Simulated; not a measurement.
# MgPb2TeO6: element substitutions

Base system: MgPb₂TeO₆ (space group Fm-3m, No. 225; a = 7.973 Å).

Each row replaces one element on all its sites; cell and atoms are relaxed.

All numbers come from PBEsol (plane waves to 420 eV, PAW, spin-orbit coupling left out).

| change | band gap | lattice parameter a |
|---|---|---|
| base | 2.55 eV | 7.973 Å |
| Pb → Ir | zero | 7.729 Å |
| Mg → Sr | 2.19 eV | 8.469 Å |
| Pb → C | zero | 7.650 Å |

The magnetic state is the one reached from the starting moments; the real material's order can differ, and small cells can't hold many antiferromagnetic ones. Spin-orbit coupling, missing from the scalar runs, can matter with Pb and Te. Stability against distortions was not tested. As relaxed here, MgIr2TeO6 and SrPb2TeO6 are hypothetical phases, not in the database extracts checked. Starting moments died away, wholly or in part, for Pb → C; another magnetic solution may exist. No Hubbard U is applied, and correlation can decide whether such a compound is a metal.

The program is a first-principles code.
